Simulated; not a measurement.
The parent structure is Ho in the hcp (Mg type) structure (space group P6_3/mmc, No. 194; a = 3.675 Å, c = 5.920 Å; ferromagnetic).

All numbers come from an electronic-structure code, PBE, PAW, cutoff 420 eV, no SOC.

Before the change:

| Item | Result |
|---|---|
| Volume per atom | 34.63 Å³ |
| c/a ratio | 1.611 |
| Magnetic state | ferromagnetic |

Modification: the moments start antiparallel in the pattern ↑↓ in a 2-atom cell (no doubling), and the cell is relaxed again.

Starting cell:

```xyz
2
Lattice="-1.8376 -3.1829 0.0000 -1.8376 3.1829 0.0000 0.0000 0.0000 -5.9201" Properties=species:S:1:pos:R:3 pbc="T T T"
Ho    -1.8376    -1.0610    -1.4800
Ho    -1.8376     1.0610    -4.4401
```

Signs of the starting moments, in the order of the atoms: + −.

Task: Predict the new volume per atom.

Result: The volume per atom shrinks by 0.262 Å³ to 34.36 Å³.

Task: What happens to the c/a ratio?

Result: The c/a ratio goes up by 0.007 (1.611 → 1.618).

Task: Predict the new magnetic state.

Result: The magnetic state changes from ferromagnetic to antiferromagnetic (moments cancel).

The magnetic state is the one reached from the starting moments; the real material's order can differ, and small cells can't hold many antiferromagnetic ones. Open 4f shells without U are poorly described, and the f state was not checked. No phonon test of stability was made.
